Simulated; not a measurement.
## KBr: biaxial strain +2.50 %, plane normal [001], relaxed out of plane

Start from KBr in the rock salt structure (space group Fm-3m, No. 225; a = 6.705 Å). Axes: x, y, z lie along the cube axes.

Now apply this change: tensile biaxial strain of 2.50 % in the plane normal to [001], as in epitaxy on a mismatched substrate; the out-of-plane cell vector and the atoms relax.

Computed with PBE (PAW, without spin-orbit coupling). Settings: 9×9×9 k-points, 0.05 eV Fermi–Dirac smearing.

The volume per atom increases by 1.587 Å³ (37.69 Å³ → 39.27 Å³) and the space group goes from Fm-3m (No. 225) to I4/mmm (No. 139). The shortest interatomic distance decreases by 0.027 Å (3.353 Å → 3.326 Å) and the energy goes up by 4.4 meV/atom. The pressure (mean of the normal stresses, compression positive) goes from zero to -0.46 GPa and the band gap shrinks by 0.106 eV (4.31 eV → 4.21 eV). The gap character is still direct at Γ and the electron mass becomes 0.41 mₑ out of plane, 0.39 mₑ in plane (at Γ) (base: 0.39 mₑ (at Γ)). The out-of-plane strain is -0.81 % and the ratio −ε⊥/ε∥ amounts to 0.32. The mean in-plane stress (compression positive) is -0.7 GPa.

Cost of the whole job for the changed cell (relaxation, final SCF and bands): very roughly 28 core-seconds.

Masses are band curvatures over ±0.01 Å⁻¹ around the edge. Whether these cells are dynamically stable was not tested. Labels are those of the standard path for the cell's own space group.
